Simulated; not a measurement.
We consider Al2O3 (C2/m, No. 12, 10 atoms in the cell; start mp-7048; a measured phase of this formula has another space group), described by PBE (plane waves, PAW).

Settings: plane-wave cutoff 500 eV, 14×14×8 k mesh (along the axes of the cell as run), Fermi–Dirac smearing 0.05 eV, scalar-relativistic PAW data made under PBE.

Cell (relaxed at this level):

```cif
data_Al8O12
_chemical_formula_sum 'Al8 O12'
_space_group_name_H-M_alt 'C2/m'
_space_group_IT_number 12
_space_group_name_Hall '-C 2y'
_cell_length_a 11.93432
_cell_length_b 2.94100
_cell_length_c 5.67160
_cell_angle_alpha 90.000
_cell_angle_beta 104.035
_cell_angle_gamma 90.000
loop_
_atom_site_label
_atom_site_type_symbol
_atom_site_symmetry_multiplicity
_atom_site_Wyckoff_symbol
_atom_site_fract_x
_atom_site_fract_y
_atom_site_fract_z
_atom_site_occupancy
Al1 Al 4 i 0.09009 0.00000 0.79567 1
Al2 Al 4 i 0.15786 0.50000 0.31677 1
O1 O 4 i 0.16010 0.00000 0.10895 1
O2 O 4 i 0.49500 0.00000 0.25756 1
O3 O 4 i 0.17365 0.00000 0.56759 1
```
(The calculation used a cell of 10 atoms; values per cell refer to that cell.)

**Question.** Give the computed band gap.

**Answer.** 
band gap: 4.46 eV (on the SCF k mesh)

Note: the relaxation could not lower the start's symmetry, so the cell can be a saddle point above a distorted one.

Cost on a shared machine: about 18 core-minutes (a rough figure).

A start named mp-… is a Materials Project structure, which need not be a measured phase.
